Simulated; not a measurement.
Cl on the 1x1 (100) surface of rock-salt MgO (cut with top plane Mg + O), one in a 2x2 cell, energies for each (36.2 Å²). Energies are against ½ Cl2(g), without zero-point or thermal terms; each row is named by its start.

Level of theory: PBE (plane waves to 420 eV, PAW).

Slab: 33 atoms, 6.4 Å thick at the start under the adsorbate (thin: gaps and levels are the slab's own); k 3x3x1, smearing 0.01 eV, dipole-corrected; 16 atoms held, the rest relaxed; each run with such symmetry as its start has (Cl started on a top or hollow site can't move sideways, so these rows may be saddles); spin-polarised, no spin-orbit, no U, no dispersion correction.

A negative adsorption energy means that the adsorbate is more stable on the surface than in its reference. Heights count from the host atoms within 0.3 Å of the top one. Moments of ungapped slabs depend on the mesh. The column "bonded to" goes by distance alone: Cl over O is still bound to the surface when counted against a free Cl atom.

```
starting site                                       E_ads (eV)  height (Å)  nearest host atom (Å)                     bonded to  change of the vacuum step (eV)  lateral drift (Å)  moment (μB)
--------------------------------------------------  ----------  ----------  ---------------------  ----------------------------  ------------------------------  -----------------  -----------
top O                                                     0.20        2.28                 O 2.37  none within bonding distance                            1.69                0.0          1.0
top Mg                                                    0.49  (withheld)                Mg 2.43                            Mg                            2.44                0.0          1.0
hollow Mg-Mg-O-O                                          0.39        2.30                Mg 2.69                          2 Mg                            1.89                0.0          1.0
bridge Mg-O (span 2.1 Å)                            (withheld)        2.25                 O 2.42                            Mg                            1.61                0.4          1.0
```

**Question.** Complete the blanks.

**Answer.** 
- top Mg, height (Å): 2.57
- bridge Mg-O (span 2.1 Å), E_ads (eV): 0.16
